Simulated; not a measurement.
System: YN (model structure, started from the GeS type, Fm-3m, No. 225, 8 atoms in the cell). Method: PBEsol (plane waves, PAW).

Numerical settings: plane-wave cutoff 500 eV, 4×12×10 k mesh (along the axes of the cell as run), Fermi–Dirac smearing 0.05 eV, scalar-relativistic PAW data made under PBE.

Cell (relaxed at this level):

Space group Fm-3m (No. 225); a = b = c = 4.8562 Å, α = β = γ = 90.00°

```json
[
 {"atom": "Y", "site": "4a", "symmetry": "m-3m", "x": "0.0000", "y": "0.0000", "z": "0.0000"},
 {"atom": "N", "site": "4b", "symmetry": "m-3m", "x": "0.5000", "y": "0.5000", "z": "0.5000"}
]
```

Question: Predict the band gap.

Answer: 
* **band gap**: 0.08 eV (under three smearing widths, so not firm)

Spin–orbit coupling is not included.

Static lattice: no zero-point or thermal effects.

Cost on a shared machine: about 2.7 core-minutes (a rough figure).

A model structure was made by putting elements into a prototype or built by hand; here it ended with the formula and space group of a phase in our tables.
